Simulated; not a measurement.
Input:

```
CELL_PARAMETERS angstrom
      0.23960     3.30945     3.26225
      3.30945     0.23960     3.26225
      3.54905     3.54905     0.00000
ATOMIC_POSITIONS crystal
  Tl 0.00000 0.00000 0.00000
  Br 0.50000 0.50000 0.50000
```

Computed with PBEsol with spin-orbit coupling, rigid bands (plane waves, PAW). Condition of this run: uniaxial stress along [110] of -1 GPa (compression positive) (the target of the relaxation). Cell: TlBr in the rock-salt structure (not the CsCl type it has at ambient conditions), cell and atoms relaxed with PBEsol, then loaded as said, which makes it orthorhombic (Immm).

Problem. Predict the electron conductivity mass (n e² τ/σ) at 300 K, by direction if it differs.

Solution. 0.28 (x), 0.28 (y), 0.42 (z) mₑ, from the diagonal components of σ; the xy component is small for electrons.

Problem. Predict the hole conductivity mass (n e² τ/σ) at 300 K, by direction if it differs.

Solution. 0.39 (x), 0.39 (y), 0.36 (z) mₑ, from the diagonal components of σ. The holes are not nearly isotropic, though: x and y are not principal axes, and σ has a sizeable xy component, so holes are markedly lighter along [110] than perpendicular to it in the xy plane.

Problem. And the band gap?

Solution. 1.33 eV at this level; semilocal functionals usually fall short of the measured gap.

Rigid bands, one relaxation time for all states, no polarons.
